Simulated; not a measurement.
NaCl with two functionals, tensor shear ε_xy = −2.47 %

The parent structure is NaCl in the rock salt structure (space group Fm-3m, No. 225; a = 5.696 Å). Axes: x, y, z lie along the cube axes.

(Cell as relaxed with PBE.)

Levels (PAW): PBE (420 eV, no spin-orbit coupling); r2SCAN (500 eV, scalar-relativistic without spin-orbit coupling).

Each level relaxes its own structure.

```
base                      PBE    r2SCAN
-------------------  --------  --------
volume per atom      23.09 Å³  22.04 Å³
lattice parameter a   5.696 Å   5.608 Å
band gap              5.00 eV   5.97 eV
```

One thing is altered: tensor shear ε_xy = −2.47 % (engineering shear γ = -0.0494), atoms relaxed at fixed cell.

```tsv
quantity	PBE	r2SCAN
stress (xx, yy, zz, yz, xz, xy; compression positive)	(0.03, 0.03, -0.02, 0.00, 0.00, 0.61) GPa	[?]
gap character	direct at Γ	[?]
shift of the gap caused by the change	-0.10 eV	[?]
band gap	4.89 eV	[?]
energy relative to the base (free energy F)	+2.2 meV/atom	[?]
```

Problem. What does r2SCAN give?

Solution. 
- stress (xx, yy, zz, yz, xz, xy; compression positive), r2SCAN: (0.03, 0.03, -0.03, 0.00, 0.00, 0.68) GPa
- gap character, r2SCAN: direct at Γ
- shift of the gap caused by the change, r2SCAN: -0.11 eV
- band gap, r2SCAN: 5.86 eV
- energy relative to the base (free energy F), r2SCAN: +2.3 meV/atom

PBE's band gap lies 0.964 eV below r2SCAN's; the two agree on the gap character. Neither level is exact; r2SCAN is the comparison here, not a measurement.

The cells carry an imposed strain or load. Stability against distortions was not tested. Labels are those of the standard path for the cell's own space group.
